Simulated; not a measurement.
Cell and atoms of amorphous Si$_{30}$N$_{41}$Ga: The frame is taken from the quench, at a set temperature of 300 K (mean kinetic temperature of the stretch 331 K), run with the CHGNet potential and a short-range wall. N atoms were pushed apart under 1.9 Å during the dynamics, to hinder bonds among them. The volume is set by the preparation, not predicted. It is a model cell: composition and starting density were chosen by hand, and all elements were melted together. The stretch lasted under a few ps.

```yaml
crystal:
  lattice:
    - [9.32631, 0.00000, 0.00000]
    - [0.00000, 9.32631, 0.00000]
    - [0.00000, 0.00000, 9.32631]
  atoms:
    - { symbol: Si, position: [0.09622, 0.72063, 0.31230] }
    - { symbol: Si, position: [0.04230, 0.05879, 0.29922] }
    - { symbol: Si, position: [0.23221, 0.30313, 0.31408] }
    - { symbol: Si, position: [0.59513, 0.80131, 0.73462] }
    - { symbol: Si, position: [0.66014, 0.49796, 0.27723] }
    - { symbol: Si, position: [0.68266, 0.31593, 0.00348] }
    - { symbol: Si, position: [0.51867, 0.00022, 0.47797] }
    - { symbol: Si, position: [0.92948, 0.54758, 0.07498] }
    - { symbol: Si, position: [0.39189, 0.55365, 0.72179] }
    - { symbol: Si, position: [0.13624, 0.94735, 0.81234] }
    - { symbol: Si, position: [0.63771, 0.75458, 0.38613] }
    - { symbol: Si, position: [0.60594, 0.98820, 0.00395] }
    - { symbol: Si, position: [0.94869, 0.50098, 0.38173] }
    - { symbol: Si, position: [0.74457, 0.04327, 0.20634] }
    - { symbol: Si, position: [0.23170, 0.08942, 0.54788] }
    - { symbol: Si, position: [0.49099, 0.28840, 0.15939] }
    - { symbol: Si, position: [0.36218, 0.42697, 0.99679] }
    - { symbol: Si, position: [0.49143, 0.31099, 0.49849] }
    - { symbol: Si, position: [0.94340, 0.87389, 0.05473] }
    - { symbol: Si, position: [0.33784, 0.79157, 0.48389] }
    - { symbol: Si, position: [0.10002, 0.40324, 0.82559] }
    - { symbol: Si, position: [0.91434, 0.70154, 0.79716] }
    - { symbol: Si, position: [0.30101, 0.05594, 0.06401] }
    - { symbol: Si, position: [0.00653, 0.28180, 0.15500] }
    - { symbol: Si, position: [0.94655, 0.22272, 0.57430] }
    - { symbol: Si, position: [0.37016, 0.77613, 0.97368] }
    - { symbol: Si, position: [0.09646, 0.66013, 0.62385] }
    - { symbol: Si, position: [0.91597, 0.14098, 0.82116] }
    - { symbol: Si, position: [0.37246, 0.59515, 0.22064] }
    - { symbol: Si, position: [0.67067, 0.11744, 0.71934] }
    - { symbol: N, position: [0.67057, 0.94504, 0.35328] }
    - { symbol: N, position: [0.34268, 0.96550, 0.43792] }
    - { symbol: N, position: [0.37288, 0.21629, 0.02306] }
    - { symbol: N, position: [0.45885, 0.90938, 0.07737] }
    - { symbol: N, position: [0.55836, 0.15076, 0.57909] }
    - { symbol: N, position: [0.47019, 0.70640, 0.82143] }
    - { symbol: N, position: [0.33503, 0.40992, 0.20509] }
    - { symbol: N, position: [0.75316, 0.23884, 0.85380] }
    - { symbol: N, position: [0.01888, 0.40173, 0.00464] }
    - { symbol: N, position: [0.06506, 0.10625, 0.47476] }
    - { symbol: N, position: [0.06558, 0.37505, 0.31094] }
    - { symbol: N, position: [0.28487, 0.65651, 0.60416] }
    - { symbol: N, position: [0.77626, 0.44084, 0.12321] }
    - { symbol: N, position: [0.52720, 0.45557, 0.61572] }
    - { symbol: N, position: [0.93854, 0.70874, 0.98114] }
    - { symbol: N, position: [0.31911, 0.25292, 0.47430] }
    - { symbol: N, position: [0.75061, 0.59607, 0.41291] }
    - { symbol: N, position: [0.98233, 0.00958, 0.92536] }
    - { symbol: N, position: [0.04017, 0.25765, 0.74383] }
    - { symbol: N, position: [0.89186, 0.14848, 0.22724] }
    - { symbol: N, position: [0.53568, 0.80414, 0.53891] }
    - { symbol: N, position: [0.18171, 0.13839, 0.20255] }
    - { symbol: N, position: [0.56972, 0.33943, 0.33106] }
    - { symbol: N, position: [0.31814, 0.62263, 0.04353] }
    - { symbol: N, position: [0.04728, 0.81061, 0.72428] }
    - { symbol: N, position: [0.83896, 0.09192, 0.64951] }
    - { symbol: N, position: [0.28637, 0.44812, 0.82020] }
    - { symbol: N, position: [0.23909, 0.90999, 0.96013] }
    - { symbol: N, position: [0.99557, 0.59378, 0.22872] }
    - { symbol: N, position: [0.00516, 0.54711, 0.74185] }
    - { symbol: N, position: [0.62592, 0.15506, 0.10514] }
    - { symbol: N, position: [0.03106, 0.88590, 0.23006] }
    - { symbol: N, position: [0.76087, 0.91732, 0.07537] }
    - { symbol: N, position: [0.61195, 0.96909, 0.81204] }
    - { symbol: N, position: [0.24846, 0.03449, 0.70567] }
    - { symbol: N, position: [0.02728, 0.65148, 0.46170] }
    - { symbol: N, position: [0.28261, 0.70388, 0.32812] }
    - { symbol: N, position: [0.54076, 0.41661, 0.01096] }
    - { symbol: N, position: [0.87020, 0.38218, 0.51316] }
    - { symbol: N, position: [0.74183, 0.69138, 0.72934] }
    - { symbol: N, position: [0.53710, 0.63659, 0.26883] }
    - { symbol: Ga, position: [0.73534, 0.51417, 0.60724] }
```

The numbers are results of PBE, scalar-relativistic without spin-orbit coupling (plane waves to 420 eV, PAW), not measurements. Sampling: the zone centre alone; Fermi-Dirac width 0.02 eV; no spin polarisation.

Problem. What static pressure (without the ions' kinetic part) does the frame have on this sampling and cutoff?

Solution. 2.92 GPa

Problem. Give the DFT forces beside those of the CHGNet potential, and the mean absolute difference of the components.

Solution. 
```
atom     Fx     Fy     Fz  Fx CHGNet  Fy CHGNet  Fz CHGNet
----  -----  -----  -----  ---------  ---------  ---------
Si1   -0.89   0.71  -2.50      -0.41       0.74      -1.71
Si2   -0.32  -1.39   0.25      -0.50      -0.91      -0.10
Si3   -0.98  -0.86   0.73       0.00      -0.34       0.43
Si4    0.45  -1.31  -0.50       0.33      -0.87      -0.53
Si5    0.42  -0.53   0.19       0.38      -0.56      -0.10
Si6    3.11   0.25  -0.67       1.52       0.22      -0.17
Si7    2.55  -1.41  -0.76       1.81      -0.70      -0.83
Si8   -0.77   0.67  -0.78      -0.58       0.04      -0.74
Si9    2.15   1.75  -2.14       2.04       1.63      -1.72
Si10  -0.20  -0.56  -0.21       0.04      -0.35       0.12
Si11   0.74  -0.70  -1.12       0.44      -0.45      -0.68
Si12  -0.84  -1.71  -1.46      -0.25      -1.18      -0.71
Si13  -0.82   0.49   2.47      -0.56       0.51       1.81
Si14  -0.01  -0.18   1.99      -0.43      -0.30       0.92
Si15   1.41   1.23  -2.75       1.59       0.91      -2.03
Si16  -1.02  -0.77   0.78      -0.28       0.09      -0.30
Si17  -2.94   0.79  -1.34      -1.05       0.14      -0.71
Si18   0.78   0.88   1.71       0.78       0.60       1.13
Si19  -0.84   1.32   0.49      -0.93       1.39       0.40
Si20   1.51  -3.64   0.88       0.92      -2.53       0.42
Si21  -0.89   2.63   0.22      -0.39       2.12       0.48
Si22  -0.23  -0.02   0.44      -0.21      -0.10       0.35
Si23   0.74  -1.91  -0.40       0.73      -0.66      -0.32
Si24   0.04   1.06   0.67       0.04       0.68       0.05
Si25   0.33   0.32  -0.19       0.02       0.24       0.17
Si26   1.03   1.66  -1.25       0.88       1.25      -0.99
Si27   1.76   0.52   1.41       1.33       0.43       1.02
Si28  -0.53   0.69  -0.66      -0.71       0.69      -0.89
Si29  -1.69   1.07  -1.72      -1.26      -0.06      -1.57
Si30   1.29   0.68   0.01       1.23       0.75       0.05
N31   -1.35   0.55   0.56      -1.22       0.05       0.56
N32   -1.26   2.26   0.29      -0.82       1.32       0.45
N33   -0.21   0.30  -0.36      -0.34       0.11      -0.25
N34    0.29   1.56   0.43       0.04       1.22       0.32
N35   -0.45  -0.23  -0.76      -0.32      -0.36      -0.33
N36   -1.87  -0.54   0.84      -1.75      -0.30       0.48
N37    0.65   0.06  -0.59       0.20       0.31      -0.05
N38   -0.79  -0.23   0.23      -0.30      -0.76      -0.18
N39    1.69  -2.27  -0.98       1.39      -1.49      -0.88
N40   -0.89   0.28  -0.57      -0.81       0.49      -0.38
N41    0.88  -3.42  -0.64       0.71      -2.88      -0.47
N42   -1.00   0.40   0.50      -0.81       0.33       0.58
N43    0.52  -0.07   1.13       0.01       0.32       1.07
N44   -0.70   0.12   0.51      -0.70      -0.02       0.32
N45   -0.54  -1.40  -0.47      -0.56      -1.17      -0.53
N46   -1.50   0.35  -1.25      -1.72       0.18      -0.79
N47    0.05   0.81  -1.48      -0.20       0.69      -0.91
N48    1.17   0.21  -0.45       1.05       0.00      -0.20
N49   -0.88  -1.75  -0.88      -0.73      -1.54      -0.84
N50    1.39   0.31  -0.08       1.17       0.35       0.05
N51   -0.50   1.24   0.48      -0.30       0.93       0.61
N52   -0.35   1.45  -0.32      -0.15       0.94      -0.01
N53    0.69  -0.14  -1.08       0.78      -0.02      -0.78
N54    0.30  -2.66   2.09       0.12      -2.11       1.69
N55   -0.25   0.15  -0.38      -0.44      -0.22      -0.48
N56    0.17  -0.04   0.83       0.32       0.10       0.78
N57   -1.47  -1.93   1.75      -1.32      -1.87       1.54
N58   -1.55  -0.16   0.09      -1.18       0.06      -0.03
N59   -0.41   2.10  -1.26      -0.16       1.82      -0.65
N60    1.01  -1.01   0.14       0.79      -0.51       0.04
N61    0.46   0.15   0.50       0.51      -0.06       0.24
N62   -0.19  -0.56   0.15       0.16      -0.81       0.11
N63    0.34   0.27   0.48       0.27       0.16       0.45
N64    0.04   0.49   0.58      -0.23       0.49       0.58
N65    0.02  -0.75   2.46      -0.22      -0.48       1.67
N66    0.00   0.33   2.24      -0.10       0.28       1.63
N67   -2.11   1.69   0.68      -1.90       1.22       0.27
N68   -0.57   0.49   1.01      -1.27      -0.02       0.93
N69    0.62  -0.72  -0.32       0.38      -0.81       0.02
N70    1.53  -0.21  -0.20       1.54      -0.09      -0.10
N71    2.43   0.75   0.05       2.24       0.74       0.17
Ga72  -0.75   0.04   0.23      -0.67       0.01       0.01
```
(forces in eV/Å)
Mean absolute difference 0.302 eV/Å against an r.m.s. DFT component of 1.15 eV/Å.
